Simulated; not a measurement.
# ZnGeP2: response to strain

The parent structure is ZnGeP2 in the chalcopyrite structure (space group I-42d, No. 122).

```
CELL_PARAMETERS angstrom
     -2.71213     2.71213     5.35485
      2.71213    -2.71213     5.35485
      2.71213     2.71213    -5.35485
ATOMIC_POSITIONS crystal
  Zn 0.00000 0.00000 0.00000
  Zn 0.75000 0.25000 0.50000
  Ge 0.50000 0.50000 0.00000
  Ge 0.25000 0.75000 0.50000
  P  0.87500 0.87334 0.49834
  P  0.12666 0.62500 0.00166
  P  0.37500 0.37666 0.50166
  P  0.62334 0.12500 0.99834
```

Cartesian axes are those of the cell as printed.

Strains are applied to the cell and any free atomic positions relax; under biaxial strain the out-of-plane vector relaxes too.

Calculations: plane-wave PAW DFT at the PBEsol level (unnamed code 420 eV), spin-orbit coupling left out.

```tsv
biaxial strain, plane normal [001], relaxed out of plane (%)	out-of-plane strain (%)
0	0.00
0.75	?
1.5	-1.41
2.25	-2.12
3	-2.85
```

Problem. Fit ε⊥ = −νε + γε² (strains in %) to the rows shown and predict the withheld row.

Solution. Least squares on the printed values gives ν = 0.93 (the biaxial Poisson response) and γ = -0.008 (largest residual 0.00 %); this predicts -0.70 %, and the run gives -0.70 %, in agreement.

Stability against distortions was not tested.
